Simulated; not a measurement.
```xyz
68
Lattice="19.5000 0.0000 0.0000 0.0000 18.5000 0.0000 0.0000 0.0000 6.3688" Properties=species:S:1:pos:R:3 pbc="T T T"
B      6.6900     9.2500     4.2631
N      6.7572     9.2500     5.8384
B      7.4552     7.9487     6.3653
N      7.5046     7.9638     1.5780
B      7.4552    10.5513     6.3653
N      7.5046    10.5362     1.5780
B      8.1889     6.6524     2.1015
N      8.2198     6.7059     3.6791
B      8.2099     9.2500     2.1424
N      8.1928     9.2500     3.7203
B      8.1889    11.8476     2.1015
N      8.2198    11.7941     3.6791
B      8.9535     7.9766     4.2586
N      8.9414     7.9556     5.8345
B      8.9535    10.5234     4.2586
N      8.9414    10.5444     5.8345
B      9.6784     6.6652     6.3653
N      9.6669     6.7155     1.5780
B      9.6887     9.2500    -0.0062
N      9.6887     9.2500     1.6001
B      9.6784    11.8348    -0.0035
N      9.6669    11.7845     1.5780
B     10.4281     7.9694     2.1424
N     10.4368     7.9544     3.7203
B     10.4281    10.5306     2.1424
N     10.4368    10.5456     3.7203
B     11.1882     6.6531     4.2631
N     11.1546     6.7113     5.8384
B     11.1591     9.2500     4.2586
N     11.1834     9.2500     5.8345
B     11.1882    11.8469     4.2631
N     11.1546    11.7887     5.8384
B     11.9325     7.9665    -0.0035
N     11.8947     8.0017     1.5780
B     11.9325    10.5335    -0.0035
N     11.8947    10.4983     1.5780
B     12.6882     9.2500     2.1016
N     12.6265     9.2500     3.6791
H      6.0718    10.2405     3.8865
H      6.0718     8.2595     3.8865
H      5.7803     9.2500     6.1443
H      6.8359     6.9617     6.0050
H      6.5407     7.9462     1.9275
H      6.8359    11.5383     6.0050
H      6.5407    10.5538     1.9275
H      7.6124     5.6536     1.7274
H      7.2662     6.6885     4.0583
H      8.6810     5.8712     4.0586
H      7.6124    12.8464     1.7274
H      8.6810    12.6288     4.0586
H      7.2662    11.8115     4.0583
H      9.1335     5.6352     6.0050
H     10.1335     5.8719     1.9276
H      9.1335    12.8648     6.0050
H     10.1335    12.6281     1.9276
H     10.6396     5.6223     3.8865
H     12.3552     6.6130     3.8866
H     11.6429     5.8653     6.1444
H     10.6396    12.8777     3.8865
H     12.3552    11.8870     3.8866
H     11.6429    12.6347     6.1444
H     13.0970     7.9235     6.0050
H     12.3918     7.1757     1.9276
H     13.0970    10.5765     6.0050
H     12.3918    11.3243     1.9276
H     13.8416     9.2500     1.7275
H     13.1183    10.0670     4.0586
H     13.1183     8.4330     4.0586
```

Levels: PBE (plane waves to 420 eV, PAW); r2SCAN (plane waves to 500 eV, PAW); HSE06. Unmarked values and the geometry are of the first. Mesh 1×1×6. No spin polarisation. Isolated but for its images some 11 Å away. A model structure. Only distortions within the start's symmetry and period were free. HSE06 ran on a 1×1×3 mesh and at PBE's edge points. Buckling under compression is shut out by symmetry and the short period.

**Question.** Say what this body is, and give its properties.

**Answer.** H-capped BN nanowire along [111], 38 atoms a period besides the caps. An idealised model, cut from the bulk lattice.
largest distance between nuclei across the axis: 8.06 Å
energy over the bulk BN and H2 molecule: +62 meV per atom other than the caps
PBE gap: 5.00 eV, direct at Γ
electron mass along the axis (PBE): 1.5 mₑ
hole mass along the axis (PBE): 0.48 mₑ
valence and conduction edges under the vacuum level (PBE): 6.06 and 1.06 eV
r2SCAN gap at this geometry: 5.70 eV
HSE06 gap at this geometry: 6.09 eV
axial stiffness dF/dε: 258 nN
